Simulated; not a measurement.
Starting geometry of a relaxation of a model of amorphous In9Ga9Zn9O34H2, as a machine-learned potential (CHGNet) left it. It is a model cell: composition and starting density were chosen by hand, and all elements were melted together. Formal charges leave 6 electrons over.

```yaml
crystal:
  lattice:
    - [9.20045, 0.00000, 0.00000]
    - [0.00000, 9.20045, 0.00000]
    - [0.00000, 0.00000, 9.20045]
  atoms:
    - { symbol: In, position: [0.34017, 0.11854, 0.11945] }
    - { symbol: In, position: [0.16253, 0.69713, 0.52905] }
    - { symbol: In, position: [0.19438, 0.78877, 0.19629] }
    - { symbol: In, position: [0.21441, 0.99973, 0.80466] }
    - { symbol: In, position: [0.80047, 0.72912, 0.37403] }
    - { symbol: In, position: [0.01057, 0.28369, 0.67345] }
    - { symbol: In, position: [0.99895, 0.06839, 0.30007] }
    - { symbol: In, position: [0.93720, 0.59842, 0.05917] }
    - { symbol: In, position: [0.58116, 0.74655, 0.71182] }
    - { symbol: Ga, position: [0.00773, 0.26005, 0.01659] }
    - { symbol: Ga, position: [0.64495, 0.39434, 0.57134] }
    - { symbol: Ga, position: [0.28464, 0.64806, 0.87245] }
    - { symbol: Ga, position: [0.56610, 0.72153, 0.07987] }
    - { symbol: Ga, position: [0.35901, 0.30344, 0.82884] }
    - { symbol: Ga, position: [0.44021, 0.91696, 0.39660] }
    - { symbol: Ga, position: [0.22598, 0.43380, 0.18430] }
    - { symbol: Ga, position: [0.90913, 0.62120, 0.70593] }
    - { symbol: Ga, position: [0.61226, 0.41092, 0.18431] }
    - { symbol: Zn, position: [0.70160, 0.38877, 0.88751] }
    - { symbol: Zn, position: [0.56905, 0.08723, 0.74113] }
    - { symbol: Zn, position: [0.87789, 0.93470, 0.90490] }
    - { symbol: Zn, position: [0.87427, 0.97024, 0.60127] }
    - { symbol: Zn, position: [0.65724, 0.12566, 0.42924] }
    - { symbol: Zn, position: [0.89515, 0.32838, 0.35546] }
    - { symbol: Zn, position: [0.68774, 0.07901, 0.11806] }
    - { symbol: Zn, position: [0.42889, 0.59725, 0.36511] }
    - { symbol: Zn, position: [0.33356, 0.22866, 0.48541] }
    - { symbol: O, position: [0.17929, 0.60573, 0.03907] }
    - { symbol: O, position: [0.40954, 0.10280, 0.88927] }
    - { symbol: O, position: [0.71479, 0.55425, 0.68981] }
    - { symbol: O, position: [0.42975, 0.48987, 0.17192] }
    - { symbol: O, position: [0.69791, 0.42532, 0.36468] }
    - { symbol: O, position: [0.00194, 0.40162, 0.17139] }
    - { symbol: O, position: [0.71648, 0.86940, 0.07284] }
    - { symbol: O, position: [0.52024, 0.06381, 0.25927] }
    - { symbol: O, position: [0.56554, 0.30079, 0.74728] }
    - { symbol: O, position: [0.26049, 0.25549, 0.29041] }
    - { symbol: O, position: [0.95875, 0.77774, 0.20470] }
    - { symbol: O, position: [0.21681, 0.29542, 0.99819] }
    - { symbol: O, position: [0.23439, 0.21548, 0.68003] }
    - { symbol: O, position: [0.20605, 0.58798, 0.33285] }
    - { symbol: O, position: [0.80224, 0.97312, 0.39790] }
    - { symbol: O, position: [0.35061, 0.49497, 0.76794] }
    - { symbol: O, position: [0.44290, 0.43104, 0.51695] }
    - { symbol: O, position: [0.90493, 0.09326, 0.06245] }
    - { symbol: O, position: [0.70906, 0.93311, 0.75032] }
    - { symbol: O, position: [0.79933, 0.25288, 0.56365] }
    - { symbol: O, position: [0.43870, 0.78402, 0.22188] }
    - { symbol: O, position: [0.92758, 0.72610, 0.87329] }
    - { symbol: O, position: [0.50662, 0.75066, 0.50184] }
    - { symbol: O, position: [0.46466, 0.74578, 0.90866] }
    - { symbol: O, position: [0.91625, 0.36919, 0.87175] }
    - { symbol: O, position: [0.04952, 0.50500, 0.62380] }
    - { symbol: O, position: [0.69717, 0.56104, 0.05832] }
    - { symbol: O, position: [0.99339, 0.05876, 0.75736] }
    - { symbol: O, position: [0.63128, 0.26665, 0.05151] }
    - { symbol: O, position: [0.47693, 0.06864, 0.53993] }
    - { symbol: O, position: [0.94314, 0.76732, 0.56197] }
    - { symbol: O, position: [0.19891, 0.95723, 0.03737] }
    - { symbol: O, position: [0.23523, 0.88993, 0.40885] }
    - { symbol: O, position: [0.22581, 0.78388, 0.73384] }
    - { symbol: H, position: [0.39719, 0.46887, 0.61399] }
    - { symbol: H, position: [0.80210, 0.84307, 0.13696] }
```

Computed with PBE, scalar-relativistic without spin-orbit coupling (plane waves to 420 eV, PAW). Sampling: the zone centre alone; Fermi-Dirac width 0.02 eV; no spin polarisation. The cell is held.

Neighbours within In-In 3.12 Å, In-Ga 2.90 Å, In-Zn 2.90 Å, In-O 2.82 Å, In-H 2.08 Å, Ga-Ga 2.68 Å, Ga-Zn 2.68 Å, Ga-O 2.34 Å, Ga-H 1.84 Å, Zn-Zn 2.68 Å, Zn-O 2.48 Å, Zn-H 1.84 Å, O-O 1.58 Å, O-H 1.16 Å, H-H 0.90 Å count as bonded. Two cations that share two anions don't count as bonded, nor two that share one unless they lie closer than In-In 3.04 Å, In-Ga 2.82 Å, In-Zn 2.82 Å, Ga-Ga 2.61 Å, Ga-Zn 2.61 Å, Zn-Zn 2.61 Å.

What does the relaxation do?

The energy falls by 34 meV/atom in 36 steps, and the largest force component goes from 0.91 to 0.026 eV/Å. The run converged. Stress components of up to 4.9 GPa stay. Mean coordination at one set of cut-offs (metal atoms count anions alone where O, N, F or Cl are present): In 4.56 to 5.11, Ga 4.56 to 4.56, Zn 4.22 to 4.22, O 3.59 to 3.74, H 1.00 to 1.00.

How do the atoms move (Å, apart from the cell's own change and a common shift)?


```csv
atom,dx,dy,dz
O47,0.98,1.55,-0.35
O36,1.29,-0.37,-0.61
O53,0.53,0.35,0.88
O32,0.04,-0.95,-0.19
O43,0.49,-0.32,0.25
Ga14,-0.57,-0.10,-0.22
Ga11,0.46,0.22,-0.25
O40,-0.35,0.23,-0.38
Zn24,0.43,-0.25,0.01
H62,0.46,-0.13,0.12
O61,0.46,-0.02,-0.13
O56,-0.40,-0.07,-0.23
O29,-0.18,0.08,-0.36
Ga12,-0.13,-0.33,-0.19
In6,-0.33,0.01,0.20
In7,-0.06,-0.38,0.02
O44,0.36,0.01,0.06
Zn19,-0.29,0.03,-0.22
O52,-0.19,0.21,0.21
In5,-0.25,-0.17,0.14
In4,-0.17,-0.25,0.13
O51,-0.15,-0.23,0.15
In9,-0.28,0.05,0.14
O39,-0.25,-0.09,-0.15
In1,0.11,0.18,-0.22
O60,-0.22,0.11,-0.11
Ga13,-0.12,-0.21,0.12
Zn22,-0.18,-0.15,0.10
O57,-0.10,0.18,-0.15
O42,-0.18,-0.08,0.15
Zn23,-0.11,-0.01,-0.22
Zn20,-0.06,0.14,-0.19
O49,0.09,0.16,0.15
Ga17,0.05,-0.01,0.23
O30,-0.04,0.12,0.19
O31,0.13,0.11,0.15
Zn25,-0.13,-0.04,-0.18
Zn27,-0.05,0.18,-0.12
O37,0.11,0.10,-0.16
Zn26,0.07,0.05,0.19
Ga10,-0.17,0.07,0.10
Zn21,-0.20,0.04,0.03
O46,-0.18,0.00,0.07
O50,-0.04,0.18,0.05
O59,0.00,0.11,0.15
O35,-0.07,-0.06,-0.16
O58,-0.08,-0.13,0.09
O41,0.08,0.00,0.16
Ga15,-0.16,0.08,-0.02
Ga18,0.00,-0.16,-0.08
O34,-0.12,-0.11,0.03
O54,0.04,-0.09,0.13
O38,0.03,0.09,0.13
O45,-0.15,0.02,0.03
Ga16,0.03,0.13,0.08
In3,0.08,-0.06,-0.09
H63,-0.12,-0.05,0.01
O48,-0.07,-0.02,0.11
O33,0.02,0.06,0.11
O55,-0.11,-0.05,-0.03
In2,-0.06,0.09,0.06
In8,-0.05,0.03,0.07
O28,0.02,-0.08,0.03
```
